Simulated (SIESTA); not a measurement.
## Several settings converged on TlPdF3 (P1, 5 atoms in the cell)

```
CELL_PARAMETERS angstrom
      4.29269     0.00000     0.00000
      0.01633     4.29273     0.00000
      0.00345     0.03399     4.29343
ATOMIC_POSITIONS crystal
  Tl 0.99900 0.99800 0.00504
  Pd 0.50009 0.49781 0.48724
  F  0.00007 0.49642 0.48572
  F  0.50151 0.49987 0.98714
  F  0.49931 0.99780 0.48651
```

Base method: GGA PBEsol, numerical atomic orbitals TZP, PseudoDojo PBEsol standard norm-conserving potentials (rewritten from UPF to PSML) run with SIESTA.

Base settings: XC.functional = GGA; XC.authors = PBEsol; potentials = PseudoDojo PBEsol standard; PAO.BasisSize = TZP; PAO.EnergyShift = 0.005 Ry; MeshCutoff = 400 Ry; kgrid.MonkhorstPack = 3 3 3; OccupationFunction = MP; OccupationMPOrder = 0; ElectronicTemperature = 100 meV.

**The cutoff of the real-space grid**

The k-mesh stays at the base's, so the ladder's end is converged at best in this setting alone.

Only quantities that move along the ladder and can be compared are tabulated.

```csv
MeshCutoff,free energy less the last step's (meV/atom),pressure (GPa),largest difference of a force vector from the last step's (eV/Å)
140 Ry (154 Ry used),-3.95,-3.17,0.021
180 Ry (194 Ry used),-1.99,-3.28,0.012
220 Ry (240 Ry used),-1.22,-3.31,0.012
280 Ry (345 Ry used),-0.44,-3.29,0.007
360 Ry (375 Ry used),-0.38,-3.29,0.020
400 Ry (437 Ry used),-0.25,-3.30,0.008
960 Ry (1214 Ry used),0.00,-3.29,0.000
```

Coarsest MeshCutoff that holds the forces within 0.01 eV/Å: not settled: the last two steps still differ by 0.008 eV/Å, over half the tolerance, so the ladder does not show it.

State of the free energy at the end of the ladder: still drifting one way, by 0.38 meV/atom over the last two steps, so the last step is no safe reference.

Coarsest MeshCutoff that holds the pressure within 0.05 GPa of the last step, with all finer ones: 180 Ry (194 Ry used); the step before is off by 0.12 GPa.

**The setting basis size**

Moved along: PAO.BasisSize.

The second cell is the first with its lattice scaled by 0.98.

The mesh stays at the base's, so the ladder's end is converged at best in this setting alone.

The sets are ordered by size and need not be nested.

Only quantities that move along the ladder and can be compared are tabulated.

| basis (functions) | energy of the compressed cell less the first (meV/atom) | pressure (GPa) | largest difference of a force vector from the last step's (eV/Å) |
|---|---|---|---|
| SZ (31) | -9.63 | -4.21 | 0.023 |
| DZ (53) | -11.67 | -4.47 | 0.038 |
| SZP (54) | -1.44 | -2.84 | 0.010 |
| TZP (98) | -5.68 | -3.30 | 0.000 |

Coarsest basis (functions) that holds the forces within 0.02 eV/Å: not settled: the last two steps still differ by 0.010 eV/Å, over half the tolerance, so the ladder does not show it.

Coarsest basis (functions) that holds the pressure within 1 GPa of the last step, with all finer ones: SZP (54); the step before is off by 1.2 GPa.

Coarsest basis (functions) that holds the energy of the compressed cell less the first within 2 meV/atom: not settled: the last two steps still differ by 4.2 meV/atom, over half the tolerance, so the ladder does not show it.

On the base run: the starting cell comes from a database of computed structures (which also holds hypothetical and non-ambient phases and stackings), without a prior relaxation at this level. Its lattice was rescaled by up to half a per cent. One atom was moved a little off its site on purpose. Spin polarisation is off, though Pd(II) (d8) in an octahedron of fluorine can carry a moment, so this non-magnetic state need not be the ground state. Values carry the incompleteness of an atom-centred basis. In the base run, with a pressure of about -3 GPa the cell is away from its equilibrium volume at this level. Without a gap this mesh is coarse (it stands for a supercell whose shortest vector is 13 Å).

Left out of this page: 1 run of the series failed or unconverged.
